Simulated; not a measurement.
## How far to go with the plane-wave cutoff: RuAl (P4mm, 2 atoms in the cell)

```
CELL_PARAMETERS angstrom
      2.97505     0.00000     0.00000
      0.00000     2.97505     0.00000
      0.00000     0.00000     2.97505
ATOMIC_POSITIONS crystal
  Al 0.50000 0.50000 0.51681
  Ru 0.00000 0.00000 0.00000
```

Level of theory: PBE (plane waves, PAW).

Base settings: basis.ecutwfc = 30.9 Ry; kpoints.mp_grid.grid = 11 11 11; hamiltonian.xc = pbe; hamiltonian.pseudopotentials = {kind: paw} (the program's default PAW files); scf.occupations.method = fermi_dirac; scf.occupations.width = 0.0073 Ry.

The second cell is the first with its lattice scaled by 0.98.

The mesh stays at the base's, so the ladder's end is converged at best in this setting alone.

The first pressure column holds the program's estimate of the finite-basis (Pulay) stress, which hides part of the cutoff error; the other is without it.

Only quantities that move along the ladder and can be compared are tabulated.

The count of work is k-points × plane waves × bands × iterations; it is no time. 

The starting cell has typed, rounded lattice constants, without a prior relaxation at this level. Its lattice was rescaled by up to half a per cent. One atom was moved a little off its site on purpose. Spin polarisation is off. In the base run, with a pressure of about 7 GPa the cell is away from its equilibrium volume at this level.

```csv
basis.ecutwfc,free energy less the last step's (meV/atom),energy of the compressed cell less the first (meV/atom),pressure (GPa),pressure without the Pulay estimate (GPa),largest difference of a force vector from the last step's (eV/Å),count of work / last
10.7 Ry,26274.72,-101.68,-39.32,-938.36,0.343,0.056
12.5 Ry,12597.20,24.09,-3.59,-549.17,0.290,0.089
14 Ry,6390.50,144.58,22.23,-320.61,0.093,0.088
15.4 Ry,3273.99,103.74,9.54,-184.83,0.063,0.093
16.9 Ry,1613.14,60.99,1.42,-101.00,0.097,0.10
18.4 Ry,788.17,65.63,5.64,-52.95,0.059,0.13
21.7 Ry,125.18,75.40,7.58,-5.98,0.006,0.16
24.6 Ry,19.72,69.81,6.82,4.32,0.005,0.19
27.9 Ry,3.44,69.17,6.75,6.47,0.001,0.24
30.9 Ry,1.78,69.06,6.73,6.66,0.000,0.25
33.8 Ry,1.07,69.03,6.72,6.66,0.000,0.32
37.1 Ry,0.47,69.00,6.72,6.68,0.000,0.36
41.5 Ry,0.23,68.96,6.71,6.71,0.000,0.41
46.3 Ry,0.18,68.95,6.71,6.71,0.000,0.49
54 Ry,0.11,68.94,6.71,6.70,0.000,0.63
61.7 Ry,0.04,68.93,6.71,6.70,0.000,0.73
74.2 Ry,0.00,68.93,6.71,6.70,0.000,1.0
```

Coarsest basis.ecutwfc that holds the pressure without the Pulay estimate within 0.5 GPa of the last step, with all finer ones: 27.9 Ry, at 0.24 of the last step's count of work; the step before is off by 2.4 GPa.

Coarsest basis.ecutwfc that holds the free energy within 2 meV/atom of the last step, with all finer ones: 30.9 Ry, at 0.25 of the last step's count of work; the step before is off by 3.4 meV/atom.

Coarsest basis.ecutwfc that holds the energy of the compressed cell less the first within 1 meV/atom of the last step, with all finer ones: 24.6 Ry, at 0.19 of the last step's count of work; the step before is off by 6.5 meV/atom.

The energy difference between the two cells stays within 1 meV/atom of the last step's from 24.6 Ry on, the total only from 37.1 Ry on: much of the error is common to both cells and cancels.

At the lowest cutoff the pressure without the Pulay estimate lies 945 GPa under the last step's, the usual sign of Pulay stress in an incomplete plane-wave basis.

Keys are those of the program.
